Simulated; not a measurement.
Output of an unnamed-code run (abridged):

```
WARN dft: RAYON_NUM_THREADS=1 ignored (pool sized by the plan → 1); use --threads N
basis.fft_grid_basis auto: the FFT boxes are laid along the combinations [[1, 0, 1], [0, 1, 1], [0, 0, 1]] of the cell's own vectors, 3.831, 3.831 and 7.246 Å …
Pseudopotentials: kind: paw
Pseudopotential: Tl, paw, valence charge 13
Pseudopotential: Se, paw, valence charge 16
Pseudopotential: Co, paw, valence charge 17
Crystal: 5 atoms, lattice volume = 98.648 Å³
Basis set: ecut = 500 eV, 2485 PW (Γ), FFT grids on a1+a3, a2+a3, a3, exchange–correlation on 120×120×216 points (64 copies of the dense FFT grid, shifted against one another)
Bands: 51, of which v1, the nominal top of the filled ones, is band 40 counted from 1 (39 counted from 0)
Symmetry: 16 space group operations
Space group: I4/mmm (ITA 139), of the structure as read, at distance tolerance 4.6e-5 Å
Magnetic group: BNS 139.531 (UNI 1191), of the structure as read, at distance tolerance 4.6e-5 Å
k-points: 18 of 125
PAW frozen core: Tl, regenerated for the run's functional
PAW frozen core: Se, regenerated for the run's functional
PAW frozen core: Co, regenerated for the run's functional
Initial density: superposition of atomic densities (chi_scale 0.1, normalization cell, long waves kept (reshape's long-wave potential 0.16 eV rms))
Starting moments: Σ|m| = 6 μB on 2 of 5 sites
Initial wavefunctions: pseudopotential atomic-orbital guess
Eigensolver: davidson
Functional: x = r2scan, c = r2scan; τ floored in thin density (d = 2e-4 eV/Å³)
SCF iter   1: F=—  HF=-32676.050481 eV  |F-HF|=—  |Δ(HF+E_count)|=         —  Δρ=4.45e-2 (↑2.06e-2 ↓4.45e-2)  dr2=2.96e0  dr2_τ=2.96e-2  dr2_m=3.66e-1  M=4.984 μB ∫|m|=5.173 μB  β_m=1.00  ethr=3.10e-3  ⟨swp⟩=7.0  Hψ=6456  notcnv=0
Mixer restart at iter 1: flushing history
all-band conjugate gradients solve this SCF's bands
preconditioner: auto → Kerker (q_TF=auto, 2.629 Å⁻¹)
spin=Collinear: Kerker preconditioning applied to the charge; magnetization (m = ρ↑ − ρ↓) channel mixes plain (no charge-response kernel on spin).
SCF iter   2: F=—  HF=-32677.498346 eV  |F-HF|=—  |Δ(HF+E_count)|=    1.45e0  Δρ=2.18e-2 (↑1.62e-2 ↓2.18e-2)  dr2=1.55e0  dr2_τ=1.19e-2  dr2_m=1.66e-2  M=4.946 μB ∫|m|=5.234 μB  β_m=1.00  ethr=3.10e-3  ⟨swp⟩=2.1  Hψ=2729  notcnv=0  defer=97  κ⁻¹=1.0e0(r=1)
   [... lines left out ...]
SCF iter  19: F=—  HF=-32679.064678 eV  |F-HF|=—  |Δ(HF+E_count)|=   1.74e-6  S|Δr|=    0.00e0  Δρ=2.24e-5 (↑2.24e-5 ↓1.75e-5)  dr2=7.70e-7  dr2_τ=1.87e-8  dr2_m=3.02e-8  M=4.278 μB ∫|m|=4.531 μB  β_m=1.20  ethr=2.36e-9  ⟨swp⟩=2.0  Hψ=2202  notcnv=0 [...]
SCF iter  20: F=—  HF=-32679.064680 eV  |F-HF|=—  |Δ(HF+E_count)|=   1.40e-6  S|Δr|=    0.00e0  Δρ=1.84e-5 (↑8.93e-6 ↓1.84e-5)  dr2=5.45e-7  dr2_τ=2.21e-9  dr2_m=2.96e-8  M=4.279 μB ∫|m|=4.531 μB  β_m=1.20  ethr=9.74e-10  ⟨swp⟩=2.0  Hψ=3161  [...]
SCF iter  21: F=—  HF=-32679.064680 eV  |F-HF|=—  |Δ(HF+E_count)|=   7.95e-8  S|Δr|=    0.00e0  Δρ=1.01e-5 (↑5.13e-6 ↓1.01e-5)  dr2=1.83e-7  dr2_τ=7.45e-10  dr2_m=9.15e-9  M=4.279 μB ∫|m|=4.531 μB  β_m=1.20  ethr=6.90e-10  ⟨swp⟩=1.0  Hψ=1710  [...]
SCF iter  22: F=-32679.064680 eV  HF=-32679.064680 eV  |F-HF|=1.14e-8  |Δ(HF+E_count)|=   7.71e-8  S|Δr|=    0.00e0  Δρ=3.55e-6 (↑2.47e-6 ↓3.55e-6)  dr2=1.58e-8  dr2_τ=4.03e-10  dr2_m=6.09e-10  M=4.279 μB ∫|m|=4.532 μB  ethr=1.27e-10  ⟨swp⟩=10.7  [...]
SCF 1 converged in 22 iterations: F = -32679.064680 eV  dr2 = 1.58e-8
Stability not checked (fill_not_monotonic)
SCF converged after 22 iterations
Magnetization: 4.2790 μB (41.6395 up, 37.3605 down)
Absolute magnetization: 4.5156 μB (∫|ρ↑−ρ↓|, with the PAW one-centre terms)
Spin contamination: 0.1152 ħ² per cell (⟨S²⟩ above its minimum at these occupations)
Per-site moments (μB) at R_I (Å): [(0.034228197588789006, 1.3808646885332816), (0.10306567735139047, 0.977234451057643), (0.10306567735139022, 0.9772344510576425), (1.9390975774984482, 0.9772344510576425), (1.9390975774984482, 0.9772344510576425)]
Free energy (F): -32679.064680 eV
Harris-Foulkes:  -32679.064680 eV  (|F-HF|=1.14e-8)
Internal energy: -32679.056299 eV  (E = F + TS)
E sigma→0 (E₀):  -32679.062585 eV
Entropy (-TS):   -0.008381 eV (-1.676 meV/atom)
Fermi energy:    11.585209 eV
--- Per-component energies (eV) ---
  E_band       = -1457.717634
  E_kinetic    = 1476.843358
  E_local      = -15108.619970  (includes V_loc(G=0)·N_el)
  E_nonlocal   = 59.472046
  E_hartree    = 6891.949558
  E_xc         = -729.619217
  E_vxc        = -825.611472  (∫ρ·V_xc dr)
  E_paw        = -17098.326489  (= ΣΔE_a)
  E_vpaw       = -894.843955  (= ΣTr[D̂ρ^β])
  E_aug_tail   = -0.000336  (compensation charges beyond the density's cutoff)
  E_vtau       = 51.132656  (kinetic-family band-sum trace: ∫τ·v_τ [+ j·A + Jᵃ·Aᵃ] dr)
  E_ewald      = -8167.675058
  E_core_change = -3.080192  (= ΣΔE_core)
  E_smearing   = -0.008381  (= −TS)
  E_closure    = -0.000000  (closes the sum)
  Σ components = -32679.064680   (vs F -32679.064680, Δ=0.00e0)
--- Forces (eV/Å), atoms counted from 1 ---
  atom   1  Tl    -0.00000000     0.00000000     0.00000000
  atom   2  Se    -0.00000000    -0.00000000     0.66891431
  atom   3  Se     0.00000000     0.00000000    -0.66891431
  atom   4  Co     0.00000000    -0.00000000     0.00000000
  atom   5  Co     0.00000000     0.00000000     0.00000000
  max |Σ_I F_I| component: 8.67e-19 eV/Å
--- Stress (GPa, compression-positive) ---
        2.592016       0.000000       0.000000
        0.000000       2.592016       0.000000
       -0.000000      -0.000000       6.755281
  P = ⅓ Tr σ = 3.9798 GPa (39.798 kbar)
  The stress holds the Pulay correction. Without it, at fixed plane waves, as pw.x and ABINIT print it: P = 3.9248 GPa
--- Band table (eV; the first three rows and the last of 36) ---
  k-point 0 ↑: bands = ["-88.5265", "-88.5191", "-50.4986", "-50.4900", "-50.3485", "-50.3226", "-50.3080", "-50.2820", "-37.4171", "-37.4165", "-37.4066", "-37.4065", "-37.3928", "-37.3927", "-37.3925", "-37.3924", "-37.3762", "-37.3760", [...]
  k-point 1 ↑: bands = ["-88.5233", "-88.5222", "-50.4948", "-50.4936", "-50.3526", "-50.3467", "-50.2848", "-50.2788", "-37.4163", "-37.4162", "-37.4067", "-37.4067", "-37.3933", "-37.3933", "-37.3925", "-37.3925", "-37.3760", "-37.3758", [...]
  k-point 2 ↑: bands = ["-88.5284", "-88.5172", "-50.5009", "-50.4878", "-50.3460", "-50.3460", "-50.2840", "-50.2840", "-37.4175", "-37.4167", "-37.4066", "-37.4064", "-37.3925", "-37.3925", "-37.3924", "-37.3924", "-37.3764", "-37.3762", [...]
  k-point 17 ↓: bands = ["-85.4546", "-85.4415", "-47.3915", "-47.3915", "-47.3813", "-47.3656", "-47.3180", "-47.3180", "-37.3828", "-37.3817", "-37.3771", "-37.3768", "-37.3648", "-37.3648", "-37.3647", "-37.3647", "-37.3504", "-37.3502", [...]
```

The structure:

```xyz
5
Lattice="-1.9157 1.9157 6.7200 1.9157 -1.9157 6.7200 1.9157 1.9157 -6.7200" Properties=species:S:1:pos:R:3 pbc="T T T"
Tl     0.0000     0.0000     0.0000
Se     0.0000     0.0000     4.7538
Se     0.0000     0.0000     8.6863
Co     0.0000     1.9157     3.3600
Co     1.9157     0.0000     3.3600
```
Moments meant for the start (each program seeds them in its own way; μB, in the order of the atoms Tl Se Se Co Co): 0.0 0.0 0.0 3.0 3.0.

Task: What input produced this log?

Result: Other spellings and defaults could give the same log, and not every line can be read from it. The input that was run (DFT, r2SCAN, plane waves, default PAW files made with PBE):

Unnamed-code input:
```yaml
# Tl(CoSe)2
crystal:
  lattice:
    - [-1.91570000, 1.91570000, 6.72005000]
    - [1.91570000, -1.91570000, 6.72005000]
    - [1.91570000, 1.91570000, -6.72005000]
  atoms:
    - { symbol: Tl, position_ang: [0.00000000, 0.00000000, 0.00000000] }
    - { symbol: Se, position_ang: [-0.00000000, 0.00000000, 4.75376337] }
    - { symbol: Se, position_ang: [-0.00000000, 0.00000000, 8.68633663] }
    - { symbol: Co, position_ang: [0.00000000, 1.91570000, 3.36002500], spin: 3.0 }
    - { symbol: Co, position_ang: [1.91570000, 0.00000000, 3.36002500], spin: 3.0 }
basis:
  ecutwfc: 500.0
kpoints:
  mp_grid: { grid: [5, 5, 5], shift: [0.5, 0.5, 0.5] }
hamiltonian:
  xc: r2scan
  pseudopotentials: { kind: paw }
magnetization:
  spin_polarized: true
scf:
  occupations: { method: methfessel_paxton, width: 0.272 }
output:
  forces: true
  eigenvalues: true
  stress: true
```

The starting cell comes from a database of published, mostly measured structures (it also holds non-ambient and calculated ones), without a prior relaxation at this level. Spin-orbit coupling is off. The magnetic order is the one reached from the typed start; others were not searched systematically. With a pressure of about 4 GPa the cell is away from its equilibrium volume at this level. The unnamed code's pressure includes its estimate of the finite-basis (Pulay) stress.

The unnamed code is a first-principles code.
